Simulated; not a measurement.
Subject: the energy of one form of TaNO over another. The value is E(A) − E(B), in meV per atom.

A: TaNO (Pca2₁), 12 atoms in the cell; this is a structure built by hand that this text hasn't matched to a measured one, k-point mesh 8×8×8 on the run's own vectors.
```yaml
crystal:
  lattice:
    - [0.00000, 4.90191, 0.00000]
    - [0.00000, 0.00000, 5.02997]
    - [5.15465, 0.00000, 0.00000]
  atoms:
    - { symbol: Ta, position: [0.28436, 0.25023, 0.02841] }
    - { symbol: Ta, position: [0.71564, 0.75023, 0.97159] }
    - { symbol: Ta, position: [0.28436, 0.75023, 0.47159] }
    - { symbol: Ta, position: [0.71564, 0.25023, 0.52841] }
    - { symbol: O, position: [0.06569, 0.36729, 0.37148] }
    - { symbol: O, position: [0.93431, 0.86729, 0.62852] }
    - { symbol: O, position: [0.06569, 0.86729, 0.12852] }
    - { symbol: O, position: [0.93431, 0.36729, 0.87148] }
    - { symbol: N, position: [0.45980, 0.49547, 0.73269] }
    - { symbol: N, position: [0.54020, 0.99547, 0.26731] }
    - { symbol: N, position: [0.45980, 0.99547, 0.76731] }
    - { symbol: N, position: [0.54020, 0.49547, 0.23269] }
```

B: TaNO (Pca2₁), 12 atoms in the cell; this is a structure built by hand that this text hasn't matched to a measured one, k-point mesh 8×8×8 on the run's own vectors.
```xyz
12
Lattice="0.0000 4.7931 0.0000 0.0000 0.0000 5.1039 5.8105 0.0000 0.0000" Properties=species:S:1:pos:R:3 pbc="T T T"
Ta     0.4036     1.1041     1.0812
Ta     5.4069     3.6890     3.6331
Ta     2.5017     1.1041     3.6331
Ta     3.3088     3.6890     1.0812
N      2.0972     0.1464     1.8941
N      3.7133     4.6467     4.4461
N      0.8080     0.1464     4.4461
N      5.0025     4.6467     1.8941
O      3.6225     2.4709     2.7053
O      2.1880     2.3222     5.2572
O      5.0933     2.4709     5.2572
O      0.7173     2.3222     2.7053
```

Plane-wave PAW calculations with the program, its PAW set soft_1, cutoff 420 eV, 500 eV for r2SCAN. The structures are at rest with PBE; other levels are single points on them. HSE06 runs on coarser k-point meshes, mended by the PBE difference between the two meshes. Neutral cells; Fermi-Dirac smearing of at most 0.05 eV in the solids, energies taken to zero width. The lattices are those relaxed with PBE, so at other levels the solids can be strained, which adds to the spread. A dispersion term (D3(BJ), or D4 for r2SCAN) was computed beside these levels and is taken off wherever the name lacks it. Space groups of crystals are read within 0.01 Å. Nuclei at rest; no vibrational terms. Cells are local rest points, mostly with their start's symmetry. Spin-orbit coupling is left out.

Problem. Predict the value from HSE06.

Solution. -49 meV/atom for A less B, so TaNO (Pca2₁) (A) lies lower.

Problem. What do the other levels give, and how wide is the spread?

Solution. 
```tsv
Level	value (meV/atom)	less HSE06
PBE	-28	21
r2SCAN	-41	8
```

The levels shown span 21 meV/atom, from HSE06 (-49) to PBE (-28).
